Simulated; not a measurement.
# A computed series for NiO: pressure series

Take NiO in the rock salt structure (space group Fm-3m, No. 225; a = 4.1156 Å; ferromagnetic) as the base.

Cell and atoms are relaxed at each pressure.

Calculations: PBEsol, spin-orbit coupling left out.

Notes on the quantities. enthalpy: H = E + PV relative to the base's energy.

| case | shortest interatomic distance | enthalpy |
|---|---|---|
| base | 2.058 Å | – |
| pressure −2 GPa | [?] | -0.11 eV/atom |
| pressure −1 GPa | 2.061 Å | -0.05 eV/atom |
| pressure 0.3 GPa | 2.057 Å | +0.02 eV/atom |
| pressure 0.7 GPa | 2.055 Å | +0.04 eV/atom |
| pressure 1.5 GPa | 2.052 Å | +0.08 eV/atom |
| pressure 3 GPa | [?] | +0.16 eV/atom |
| pressure 5 GPa | 2.038 Å | +0.27 eV/atom |
| pressure 7.5 GPa | 2.031 Å | +0.40 eV/atom |
| pressure 10 GPa | 2.024 Å | +0.53 eV/atom |

**Question.** Fill in the withheld entries from the trend.

**Answer.** 
- pressure −2 GPa, shortest interatomic distance: 2.065 Å
- pressure 3 GPa, shortest interatomic distance: 2.046 Å

Load acts through the strain it causes; cell and atoms are relaxed under it. Whether these cells are dynamically stable was not tested. Competing high-pressure phases were not computed. No Hubbard U is applied and the magnetic state is the run's own (NiO ferromagnetic); small cells can't hold the antiferromagnetic order that many such compounds have, so gaps and moments can be off. In its common phase, real NiO is an antiferromagnetic insulator at low temperature.
